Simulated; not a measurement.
**Rh, response to strain**

Start from Rh in the fcc (Cu type) structure (space group Fm-3m, No. 225; a = 3.832 Å; relaxed with 0.1 eV smearing). Axes: x, y, z lie along the cube axes.

Strains are applied to the cell and any free atomic positions relax.

Calculations: PBE, spin-orbit coupling left out.

Candidates:
(a) uniaxial strain ε_zz = +3.00 %
(b) uniaxial strain ε_zz = +2.50 %
(c) uniaxial strain ε_zz = +2.00 %
(d) uniaxial strain ε_zz = −2.00 %

Notes on the quantities. energy relative to the base: free energy F.

Order them by energy relative to the base, highest first.

(a) uniaxial strain ε_zz = +3.00 % (+15 meV/atom), (b) uniaxial strain ε_zz = +2.50 % (+11 meV/atom), (d) uniaxial strain ε_zz = −2.00 % (+7.4 meV/atom), (c) uniaxial strain ε_zz = +2.00 % (+6.8 meV/atom)

No phonon test of stability was made. The final runs are not spin-polarised. Rh lies near a magnetic instability that expansion can trigger; it was not tested.
